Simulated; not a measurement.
rock salt PbSe, (001) cell, strained to PbTe (held in plane at the lattice of PbTe): strain +5.66 and +5.66 % in plane, -1.33 % along the normal after relaxing.

```yaml
crystal:
  lattice:
    - [4.64529, 0.00000, 0.00000]
    - [0.00000, 4.64529, 0.00000]
    - [0.00000, 0.00000, 6.13455]
  atoms:
    - { symbol: Pb, position: [0.00000, 0.00000, 0.00000] }
    - { symbol: Se, position: [0.50000, 0.50000, 0.00000] }
    - { symbol: Pb, position: [0.50000, 0.50000, 0.50000] }
    - { symbol: Se, position: [0.00000, 0.00000, 0.50000] }
```

Values marked by level come from PBE (plane waves to 420 eV, PAW); r2SCAN (plane waves to 500 eV, PAW); PBE with spin-orbit coupling (plane waves to 420 eV, PAW); HSE06 (plane waves to 420 eV, PAW); HSE06 with spin-orbit coupling (plane waves to 420 eV, PAW). Geometries and values that name no level are of the first. Values not marked SOC have no spin–orbit coupling. Its k-point mesh 7×7×5, Fermi–Dirac width 0.01 eV. HSE06 ran on meshes of its own (4×4×4, 4×4×3); its edges and gaps are taken over the mesh and over extra points off it, mostly where PBE has its edges.

All levels ran on one geometry.

```
level       mesh  gap (eV)  valence edge over the mean potential (eV)  conduction edge (eV)
---------  -----  --------  -----------------------------------------  --------------------
PBE        7×7×5      0.57                                       1.91                  2.47
r2SCAN     7×7×5      0.86                                       1.72                  2.58
HSE06      4×4×4         …                                          …                     …
PBE+SOC    7×7×5      0.08                                          –                     –
HSE06+SOC  4×4×3         …                                          …                     …
```

Question: Some entries are withheld; supply them.

Answer: 
- HSE06, gap (eV): 1.04
- HSE06, valence edge over the mean potential (eV): 1.58
- HSE06, conduction edge (eV): 2.62
- HSE06+SOC, gap (eV): 0.45
- HSE06+SOC, valence edge over the mean potential (eV): 1.60
- HSE06+SOC, conduction edge (eV): 2.06
